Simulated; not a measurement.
End structure of the (100) surface of zinc-blende GaP in its 1x1 cell (cut with top plane Ga, bottom plane P), relaxed from an ideal cut (the real face may reconstruct), with unlike faces, outermost plane spacing 1.38 Å in the ideal cut, from a spin-polarised start:

```xyz
10
Lattice="3.8942 0.0000 0.0000 0.0000 3.8942 0.0000 0.0000 0.0000 28.5000" Properties=species:S:1:pos:R:3 pbc="T T T"
P      0.0000     1.9471     8.0684
Ga     1.9471     1.9471     9.3923
P      1.9471     0.0000    10.8161
Ga     0.0000     0.0000    12.1572
P      0.0000     1.9471    13.5570
Ga     1.9471     1.9471    14.9189
P      1.9471     0.0000    16.3103
Ga     0.0000     0.0000    17.6742
P      0.0000     1.9471    19.0595
Ga     1.9471     1.9471    20.5460
```

Slab: 10 atoms, Ga5P5, 12.4 Å thick at the start; k 7x7x1, smearing 0.025 eV, dipole-corrected; all atoms relaxed; held to the start's symmetry, so lower structures may exist; spin-polarised from one start with parallel moments (other orders not tried), ending with about 0.4 μB a cell, a value that depends on the mesh; orders that need a larger cell were not tried, no spin-orbit, no U. The slab shows no gap over 0.04 eV on its mesh.

Q: What work function of the top face does PBE run with an electronic-structure code give?

A: 4.80 eV

Q: Predict the surface energy (mean of two unlike faces) from PBE.

A: 1.96 J/m^2
